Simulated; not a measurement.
Base system: Mn3ZnN in the anti-perovskite structure (space group Pm-3m, No. 221; ferromagnetic).

```
CELL_PARAMETERS angstrom
      3.72624     0.00000     0.00000
      0.00000     3.72624     0.00000
      0.00000     0.00000     3.72624
ATOMIC_POSITIONS crystal
  Mn 0.50000 0.00000 0.50000
  Mn 0.00000 0.50000 0.50000
  Mn 0.50000 0.50000 0.00000
  Zn 0.00000 0.00000 0.00000
  N  0.50000 0.50000 0.50000
```

Cartesian axes are those of the cell as printed.

All numbers come from PBEsol, no spin-orbit coupling.

For the base:

The largest site moment is 1.11 μB. The magnetic state is ferromagnetic and the pressure is 0.0 GPa. The shortest interatomic distance comes out as 1.863 Å.

Now apply this change: the cell is stretched by 3.21 % along z with no lateral relaxation, atoms relaxed at fixed cell.

### Question
How does this affect the largest site moment, magnetic state, energy relative to the base, pressure and shortest interatomic distance?

### Answer
The largest site moment increases by 0.25 μB (1.11 μB → 1.36 μB); the magnetic state is still ferromagnetic; the energy grows by 14 meV/atom; the pressure (mean of the normal stresses, compression positive) goes from zero to -6.5 GPa; the shortest interatomic distance stays 1.863 Å.

Other magnetic orders, which the real material may have, were not ruled out. Without a gap, meshes like the base's 13×13×13 leave anisotropic stresses uncertain by several tenths of a GPa, and small strain energies with them. The cells carry an imposed strain or load. No phonon test of stability was made.
